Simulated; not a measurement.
**Response to strain in Ti**

Take Ti in the hcp (Mg type) structure (space group P6_3/mmc, No. 194; relaxed with 0.1 eV smearing) as the base.

```xyz
2
Lattice="2.9395 0.0000 0.0000 -1.4697 2.5457 0.0000 0.0000 0.0000 4.6539" Properties=species:S:1:pos:R:3 pbc="T T T"
Ti     0.0000     1.6971     3.4904
Ti     1.4697     0.8486     1.1635
```

Cartesian axes are those of the cell as printed.

Strains are applied to the cell and any free atomic positions relax; under biaxial strain the out-of-plane vector relaxes too.

Computed with plane-wave PAW DFT at the PBE level (unnamed code 420 eV), no spin-orbit coupling, earlier PAW set.

Notes on the quantities. pressure: mean of the normal stresses, compression positive.

| variant | pressure | shortest interatomic distance | space group |
|---|---|---|---|
| base | 0.0 GPa | 2.880 Å | P6_3/mmc (No. 194) |
| biaxial strain −4.16 %, plane normal [001], relaxed out of plane | 5.8 GPa | 2.817 Å | P6_3/mmc (No. 194) |
| biaxial strain −3.64 %, plane normal [001], relaxed out of plane | 5.1 GPa | 2.832 Å | P6_3/mmc (No. 194) |
| biaxial strain −2.07 %, plane normal [001], relaxed out of plane | 2.8 GPa | 2.879 Å | P6_3/mmc (No. 194) |
| biaxial strain +3.48 %, plane normal [001], relaxed out of plane | -4.0 GPa | 2.864 Å | P6_3/mmc (No. 194) |
| biaxial strain +3.79 %, plane normal [001], relaxed out of plane | -4.3 GPa | 2.863 Å | P6_3/mmc (No. 194) |
| biaxial strain +4.66 %, plane normal [001], relaxed out of plane | -5.0 GPa | 2.859 Å | P6_3/mmc (No. 194) |
| isotropic strain +4.84 % | ? | 3.019 Å | P6_3/mmc (No. 194) |
| uniaxial strain ε_yy = +0.21 % | -0.2 GPa | 2.879 Å | Cmcm (No. 63) |
| tensor shear ε_xy = +0.89 % | 0.0 GPa | 2.868 Å | P2_1/m (No. 11) |

**Question.** Some entries are withheld; estimate them.

**Answer.** 
- isotropic strain +4.84 %, pressure: -12.1 GPa

Stability against distortions was not tested. All final runs are without spin polarisation.
